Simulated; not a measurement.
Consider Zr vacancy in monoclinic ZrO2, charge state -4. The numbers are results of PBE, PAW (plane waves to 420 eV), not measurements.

Cell of 96 host sites held at the relaxed PBE lattice; the Γ point alone; Fermi-Dirac width 0.01 eV, spin-restricted; finite-size errors left in. Static, classical nuclei. The charge state is imposed; whether it is stable for some Fermi level was not computed. Forms of the defect that were not tried may lie lower.

Barriers: single points on a 2×2×2 k-point mesh shifted by half a step at the bands' geometries.

The step: a nearby Zr atom hops onto the vacant site; the atom moves 3.02 Å along (0.49, -0.08, 0.38) of the unit cell; the moving atom starts with neighbours O at 1.96, O at 2.00, O at 2.08, O at 2.30, O at 2.32, O at 2.34, O at 2.42 Å and ends with O at 1.96, O at 2.00, O at 2.08, O at 2.30, O at 2.32, O at 2.34, O at 2.42 Å.

Problem. Estimate the migration barrier of this step that PBE, PAW returns for this input.

Solution. 1.98 eV, the same both ways. At the saddle the moving atom has neighbours O at 1.88, O at 1.90, O at 2.00, O at 2.35 Å. The program found a first-order saddle point.
